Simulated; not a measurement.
The reference is Ir in the fcc (Cu type) structure (space group Fm-3m, No. 225; a = 3.872 Å; relaxed with 0.1 eV smearing). Axes: x, y, z lie along the cube axes.

All numbers come from PBE, PAW, 420 eV (no spin-orbit coupling).

For the base:

```
Quantity                        Result
-----------------------------  -------
Shortest interatomic distance  2.738 Å
Pressure                       0.0 GPa
```

It is then changed as follows: a pure shear with ε_xy = ε_yx = 0.0086, atoms relaxed at fixed cell.

Task: Predict the new energy relative to the base.

Result: The energy grows by 3.4 meV/atom.

Task: What does the calculation give for the shortest interatomic distance after the change?

Result: The shortest interatomic distance drops by 0.024 Å to 2.714 Å.

Task: Predict the new pressure.

Result: The pressure (mean of the normal stresses, compression positive) stays essentially unchanged (0.0 GPa against 0.1 GPa).

The cells carry an imposed strain or load. Stability against distortions was not tested. The final runs are not spin-polarised.
